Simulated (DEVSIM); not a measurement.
Structure: Mo/ZrO2/SiO2/n-Si capacitor, at 400 K.

```
layer (left to right)  material  thickness (nm)  Nd (cm⁻³)
---------------------  --------  --------------  ---------
1                          ZrO2            17.0          -
2                          SiO2           0.620          -
3                            Si             680     7.2e17
```

Metal gate on the left, work function 4.6 eV. Fixed charge at the semiconductor interface 0 cm⁻² (in units of +e); interface traps 1e11 cm⁻² eV⁻¹, uniform in energy, neutral level at 0.5 of the gap above the valence band.

The device is made up for the run: typed textbook-type constants, with dimensions and the other settings drawn at random. Values at 300 K; Nc and Nv go as T^1.5, mobilities as T to minus their exponent, the gap by Varshni's rule with the affinity fixed.

```tsv
parameter	ZrO2	SiO2	Si
gap (eV)	5.7	9	1.124
affinity (eV)	2.6	0.9	4.05
permittivity	25	3.9	11.7
Nc (cm⁻³)	-	-	2.86e19
Nv (cm⁻³)	-	-	3.1e19
Varshni α (eV/K)	-	-	0.000473
Varshni β (K)	-	-	636
```

Model (solved in DEVSIM): 1D Poisson equation in equilibrium, Boltzmann statistics, complete ionisation; no quantum confinement or tunnelling. Metal contacts follow the ideal Schottky-Mott rule: no Fermi-level pinning, no interface dipoles.

**Question.** Tabulate band edges, carrier densities and field at -0.3 V on the gate.

**Answer.** Energies count from the Fermi level of the right contact; mesh points crowd at the junctions.

| x (μm) | Ec (eV) | Ev (eV) | n (cm⁻³) | p (cm⁻³) | field (V/cm) |
|---|---|---|---|---|---|
| 0.000 | 2.300 | -3.400 | < 1e2 | < 1e2 | -140000 |
| 0.001216 | 2.283 | -3.417 | < 1e2 | < 1e2 | -140000 |
| 0.003527 | 2.252 | -3.449 | < 1e2 | < 1e2 | -140000 |
| 0.007919 | 2.191 | -3.509 | < 1e2 | < 1e2 | -140000 |
| 0.01374 | 2.111 | -3.589 | < 1e2 | < 1e2 | -140000 |
| 0.01592 | 2.081 | -3.619 | < 1e2 | < 1e2 | -140000 |
| 0.01704 | 3.763 | -5.237 | < 1e2 | < 1e2 | -880000 |
| 0.01770 | 0.560 | -0.536 | 3.8e12 | 8.4e12 | -290000 |
| 0.01908 | 0.521 | -0.575 | 1.2e13 | 2.7e12 | -280000 |
| 0.02196 | 0.446 | -0.651 | 1.1e14 | 3.0e11 | -250000 |
| 0.02804 | 0.317 | -0.779 | 4.4e15 | 7.3e9 | -180000 |
| 0.04730 | 0.154 | -0.943 | 5.1e17 | 6.3e7 | -20000 |
| 0.08132 | 0.142 | -0.955 | 7.2e17 | 4.5e7 | -51 |
| 0.1528 | 0.142 | -0.955 | 7.2e17 | 4.5e7 | ≈ 0 |
| 0.3690 | 0.142 | -0.955 | 7.2e17 | 4.5e7 | ≈ 0 |
| 0.5419 | 0.142 | -0.955 | 7.2e17 | 4.5e7 | ≈ 0 |
| 0.6242 | 0.142 | -0.955 | 7.2e17 | 4.5e7 | ≈ 0 |
| 0.6633 | 0.142 | -0.955 | 7.2e17 | 4.5e7 | ≈ 0 |
| 0.6855 | 0.142 | -0.955 | 7.2e17 | 4.5e7 | ≈ 0 |
| 0.6925 | 0.142 | -0.955 | 7.2e17 | 4.5e7 | ≈ 0 |
| 0.6958 | 0.142 | -0.955 | 7.2e17 | 4.5e7 | ≈ 0 |
| 0.6976 | 0.142 | -0.955 | 7.2e17 | 4.5e7 | ≈ 0 |
